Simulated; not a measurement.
**TiB2: stress against strain**

TiB2 (AlB2 type, P6/mmm, 8.558 Å³/atom at rest, c along z) under a strain ε along a direction in the basal plane (axis x), the other axes held. PBE in a plane-wave DFT program (PAW, default set), 420 eV, 22×22×18 Γ-centred mesh, Fermi-Dirac smearing 0.10 eV; ions are relaxed within the symmetry of each cell. Stress is positive for a compressed cell.

Here s stands for strain and y for stress xx.

| strain (%) | stress xx (GPa) |
|---|---|
| -3.00 | ? |
| -1.50 | 10.20 |
| -1.00 | 6.71 |
| -0.50 | 3.31 |
| 0.00 | 0.01 |
| 0.50 | -3.21 |
| 1.00 | -6.32 |
| 1.50 | -9.35 |

Fit y of the 7 rows that show it with a straight line. Means: s 0, y 0.193. About the means, the sum of products is -45.615 and the sum of squares of s is 7.0000; the slope is their ratio. Least squares gives y = 0.193 - 6.5164·s. Residuals (row less fit): 0.232, 0.001, -0.141, -0.183, -0.145, 0.003, 0.232; standard error 0.191 (degrees of freedom: 5). The slope gives the elastic constant C11 = 652 ± 7 GPa.

Problem. What does the fit predict for y at s = -3.00, and how far is the calculated value from it?

Solution. y = 0.193 - 6.5164 × (-3.0) = 19.742 GPa. The calculation gives 21.28 GPa, 1.538 GPa above the prediction (5.0 % of the range of y in the table). The row lies outside the fitted rows, so this is an extrapolation. From the scatter of the fitted rows alone, a prediction at this place has a standard error of 0.297 GPa, so the miss is 5.2 times that.

One order more, fitted to all 13 runs of the series, follows each within 0.02, so the miss is the next term of a smooth law. In a metal these values are sensitive to mesh and smearing; energies are taken to zero smearing, stresses follow the free energy. Rows are the converged runs of the series near zero and its far end; series whose fitted rows scatter by over a few per cent of the range, as at a crossing or softening among them, aren't shown in this form. Most that stay on the fit to the last digits aren't either.
